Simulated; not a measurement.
**HfN: energy against volume**

HfN (rock salt, Fm-3m, 11.587 Å³/atom at rest, cube axes along x, y and z) under an equal strain ε along all three axes. r2SCAN in a plane-wave DFT program (PAW, default set), 500 eV, 22×22×22 Γ-centred mesh, Fermi-Dirac smearing 0.10 eV; ions are relaxed within the symmetry of each cell.

Here V stands for volume and E for E less E0.

| volume (Å³/atom) | E less E0 (meV/atom) | pressure (GPa) |
|---|---|---|
| 10.906 | 38.80 | 19.40 |
| 11.073 | 21.40 | 14.05 |
| 11.243 | 9.30 | 9.05 |
| 11.414 | 2.24 | 4.37 |
| 11.587 | 0.00 | 0.00 |
| 11.762 | 2.34 | -4.08 |
| 11.938 | 9.05 | -7.89 |
| 12.116 | 19.92 | -11.45 |
| 12.296 | 34.76 | -14.75 |
| 12.661 | ? | ? |

The 9 complete rows are fitted with the third-order Birch-Murnaghan form, a cubic in V^(-2/3), E against V. With u = V^(-2/3) - 0.195, the rows have u = 0.008340, 0.006290, 0.004256, 0.002261, 0.000293, -0.001649, -0.003554, -0.005434, -0.007289. Least squares gives E = 0.058 - 399.52·u + 601285·u² + 408627·u³. Residuals (row less fit): 0.014, -0.036, 0.019, 0.007, 0.007, -0.010, -0.004, 0.002, 0.002; standard error 0.021 (degrees of freedom: 5). Its minimum lies at u = 0.000332, so V0 = (0.195332)^(-3/2) = 11.58. There d²E/du² = 1203000 and d³E/du³ = 2452000, so B0 = (4/9) × 11.58^(-7/3) × 1203000 × 0.160218 = 282 GPa (the last factor turns the table's units into GPa).

Task: Estimate the missing E (V = 12.661); what did the run itself give?

Result: u = -0.010914, so E = 0.058 - 399.52 × (-0.010914) + 601285 × (-0.010914)² + 408627 × (-0.010914)³ = 75.509 meV/atom. The calculation gives 75.54 meV/atom, 0.031 meV/atom above the prediction (0.0 % of the range of E in the table). The row lies outside the fitted rows, so this is an extrapolation. From the scatter of the fitted rows alone, a prediction at this place has a standard error of 0.083 meV/atom, so the miss is 0.4 times that.

In a metal these values are sensitive to mesh and smearing; energies are taken to zero smearing, stresses follow the free energy. Other structures, which can take over under pressure, weren't tried. Rows are the converged runs of the series near zero and its far end; series whose fitted rows scatter by over a few per cent of the range, as at a crossing or softening among them, aren't shown in this form.
